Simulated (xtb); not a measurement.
xtb 6.7.1, GFN1-xTB: W(O)(F)2(NMe2)2 (C[N](C)[W](=[O])([F])([F])[N](C)C), 22 atoms. The geometry is a generated start, not checked to be a minimum at this level.

```yaml
method: GFN1-xTB
"--acc": 1 (default)
"--etemp (K)": 300 (default)
detailed input (--input): "none: ANC optimiser, Lindh (1995) Hessian, microcycle=20, maxdispl=1.0, hlow=0.01 (default)"
basis_functions: 70
valence_electrons: 64
```

```xyz
22

W      0.4821    -0.1960    -0.2820
O      1.9772    -0.7227    -0.8586
F      0.9101     0.2238     1.5664
F     -0.6425    -0.3737    -1.8548
N     -0.5470    -1.6581     0.4928
C     -1.0614    -1.9256     1.8270
C     -0.4097    -2.8996    -0.2697
H     -2.0552    -2.3965     1.7866
H     -0.3875    -2.6018     2.3799
H     -1.1460    -0.9828     2.3806
H      0.2360    -3.6161     0.2612
H     -1.3925    -3.3773    -0.4170
H      0.0326    -2.6855    -1.2591
N      0.2660     1.7323    -0.4643
C      0.0457     2.8294     0.4647
C      0.8237     2.2257    -1.7234
H      0.9767     3.3914     0.6364
H     -0.7043     3.5346     0.0792
H     -0.3092     2.4295     1.4191
H      0.1189     2.9147    -2.2172
H      1.7600     2.7754    -1.5457
H      1.0261     1.3789    -2.4022
```

Charge 0 and multiplicity 1 are set for this test and not shown to be the ground state.

The structure is relaxed from this start with --opt LEVEL for the levels crude, sloppy, loose, lax, normal, tight, vtight, extreme, once each. Up to the end of the extreme run atoms move by at most 0.65 Å along an axis.

Problem. Which level is enough to come within 5 meV of the tightest end point?

Solution. loose: 17 cycles against 50, ending 2.1 meV above.

```tsv
level	cycles	energy above the extreme run (meV)	gradient norm (eV/Å)
crude	5	54	0.22
sloppy	13	8.4	0.12
loose	17	2.1	0.12
lax	18	1.7	0.084
normal	24	0.57	0.025
tight	30	0.043	0.0058
vtight	36	under 0.01	0.0024
extreme	50	—	0.0019
```
